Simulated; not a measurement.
# Cotunnite ZrO2 (model structure)

The numbers are results of HSE06 (PAW), not measurements.

Run with plane-wave cutoff 500 eV, 6×4×4 k mesh (along the axes of the cell as run), gaussian smearing 0.02 eV, scalar-relativistic PAW data made under PBE.

Cell (relaxed with r²SCAN):

```cif
data_O8Zr4
_chemical_formula_sum 'Zr4 O8'
_space_group_name_H-M_alt 'P 1'
_space_group_IT_number 1
_cell_length_a 3.34941
_cell_length_b 5.57709
_cell_length_c 6.49731
_cell_angle_alpha 90.000
_cell_angle_beta 90.000
_cell_angle_gamma 90.000
loop_
_space_group_symop_operation_xyz
  'x, y, z'
loop_
_atom_site_label
_atom_site_type_symbol
_atom_site_fract_x
_atom_site_fract_y
_atom_site_fract_z
_atom_site_occupancy
Zr1 Zr 0.25000 0.24781 0.10866 1
Zr2 Zr 0.75000 0.25219 0.60866 1
Zr3 Zr 0.75000 0.75219 0.89134 1
Zr4 Zr 0.25000 0.74781 0.39134 1
O1 O 0.25000 0.36059 0.42434 1
O2 O 0.75000 0.13941 0.92434 1
O3 O 0.75000 0.63941 0.57566 1
O4 O 0.25000 0.86059 0.07566 1
O5 O 0.75000 0.02344 0.33988 1
O6 O 0.25000 0.47656 0.83988 1
O7 O 0.25000 0.97656 0.66012 1
O8 O 0.75000 0.52344 0.16012 1
```

```json
{
 "band_gap": "4.43 eV (on the SCF k mesh)"
}
```

Note: the relaxation could raise the start's symmetry but not lower it, so the cell can be a saddle point; cell and atoms aren't relaxed at this level (largest force component 0.11 eV/Å, pressure -3.5 GPa).

Spin–orbit coupling is not included.

Static lattice: no zero-point or thermal effects.

A model structure was made by putting elements into a prototype or built by hand; it is no filed structure, need not be a known phase, and can be a saddle point held by its symmetry.
